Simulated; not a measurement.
Effect of uniaxial strain ε_zz = −0.50 % on SrTe

The parent structure is SrTe in the rock salt structure (space group Fm-3m, No. 225; a = 6.607 Å). Axes: x, y, z lie along the cube axes.

One thing is altered: uniaxial strain ε_zz = −0.50 %, all other strain components held at zero; the atoms relax in the strained cell.

Calculations: plane-wave PAW DFT at the PBEsol level (unnamed code 420 eV), no spin-orbit coupling. k-mesh 9×9×9 (Γ-centred); smearing 0.05 eV (Fermi–Dirac).

```json
[
 {"quantity": "volume per atom", "base": "36.05 Å³", "changed": "35.87 Å³", "shift": "-0.18 Å³"},
 {"quantity": "space group", "base": "Fm-3m (No. 225)", "changed": "I4/mmm (No. 139)", "shift": "–"},
 {"quantity": "shortest interatomic distance", "base": "3.303 Å", "changed": "3.287 Å", "shift": "-0.0165 Å"},
 {"quantity": "energy relative to the base (free energy F)", "base": "0 meV/atom", "changed": "+0.2 meV/atom", "shift": "+0.2 meV/atom"},
 {"quantity": "pressure (mean of the normal stresses, compression positive)", "base": "0.00 GPa", "changed": "0.18 GPa", "shift": "+0.18 GPa"},
 {"quantity": "band gap", "base": "1.57 eV", "changed": "1.55 eV", "shift": "-0.02 eV"},
 {"quantity": "gap character", "base": "–", "changed": "indirect, Γ → M", "shift": "–"},
 {"quantity": "smallest direct gap", "base": "2.33 eV", "changed": "2.31 eV", "shift": "-0.02 eV"},
 {"quantity": "electron mass", "base": "1.3 mₑ along k, 0.24 mₑ across (at X)", "changed": "1.3 mₑ along k, 0.24 mₑ across (at X)", "shift": "–"},
 {"quantity": "valence-band top at Γ (three highest levels, from the VBM)", "base": "0.00, 0.00, 0.00 eV", "changed": "0.00, -0.01, -0.01 eV", "shift": "–"},
 {"quantity": "valley order (the lowest conduction-band minima on the path, energy above the VBM, named in the base's zone)", "base": "X along ⟨100⟩ 1.57 eV; Γ 2.82 eV", "changed": "X along [001] 1.55 eV; X along [100] 1.55 eV; Γ 2.84 eV", "shift": "–"},
 {"quantity": "stress (xx, yy, zz, yz, xz, xy; compression positive)", "base": "–", "changed": "(0.05, 0.05, 0.45, 0.00, 0.00, 0.00) GPa", "shift": "–"}
]
```

With Te present, leaving out spin-orbit coupling can change the band edges. Masses are band curvatures over ±0.01 Å⁻¹ around the edge. Along k means along the line from Γ to the band edge. Stability against distortions was not tested. k-point labels follow each cell's own Brillouin zone.
